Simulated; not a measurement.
**A computed series for K3Sb: response to strain**

Base system: K₃Sb (space group P6_3/mmc, No. 194; a = 6.0148 Å, c = 10.6768 Å). Axes: x lies along a and z along c of the hexagonal cell.

Strains are applied to the cell and any free atomic positions relax.

The values are results of plane-wave PAW DFT at the PBEsol level (unnamed code 420 eV), spin-orbit coupling left out, not measurements.

Notes on the quantities. energy relative to the base: free energy F.

```csv
change,electron mass,band gap,shortest interatomic distance,energy relative to the base,gap character
base,"0.091 mₑ along c, 0.13 mₑ across (at Γ)",0.43 eV,3.473 Å,0 meV/atom,–
tensor shear ε_xz = +0.80 %,"0.090 mₑ along z, 0.13 mₑ across (at Γ)",0.43 eV,3.473 Å,+0.2 meV/atom,"indirect, Y → Γ"
tensor shear ε_xz = +1.20 %,"0.090 mₑ along z, 0.13 mₑ across (at Γ)",0.43 eV,3.472 Å,+0.4 meV/atom,"indirect, Y → Γ"
tensor shear ε_xz = +2.00 %,"0.090 mₑ along z, 0.13 mₑ across (at Γ)",0.42 eV,3.472 Å,…,"indirect, k = (0.444, 0.222, -0.400) in the run's primitive reciprocal basis → Γ"
tensor shear ε_xz = +1.60 %,"0.090 mₑ along z, 0.13 mₑ across (at Γ)",0.42 eV,3.472 Å,+0.7 meV/atom,"indirect, k = (0.444, 0.222, -0.400) in the run's primitive reciprocal basis → Γ"
tensor shear ε_xz = +0.40 %,"0.091 mₑ along z, 0.13 mₑ across (at Γ)",0.43 eV,3.473 Å,0.0 meV/atom,"indirect, Y → Γ"
```

Problem. Complete the table.

Solution. 
- tensor shear ε_xz = +2.00 %, energy relative to the base: +1.0 meV/atom

Spin-orbit coupling, missing from the scalar runs, can matter with Sb. Effective masses come from finite differences of ±0.01 Å⁻¹. Stability against distortions was not tested. k-point labels follow each cell's own Brillouin zone.
